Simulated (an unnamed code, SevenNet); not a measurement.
# CdCO3 (R-3c, No. 167): properties by level of theory

```csv
level (code),lattice parameter a (Å),lattice parameter c (Å)
SevenNet-0 (SevenNet),5.007,16.604
PBEsol (unnamed code),4.942,16.188
PBE-D3(BJ) (unnamed code),4.989,?
r²SCAN (unnamed code),4.943,?
r²SCAN-D4 (unnamed code),4.936,16.188
```

Q: Complete the blanks.

A: 
- PBE-D3(BJ) (unnamed code), lattice parameter c (Å): 16.326
- r²SCAN (unnamed code), lattice parameter c (Å): 16.298

The unnamed code's density-functional and Hartree–Fock values are scalar-relativistic unless marked +SOC, with PAW data made under PBE.

Computed values are for the static lattice.
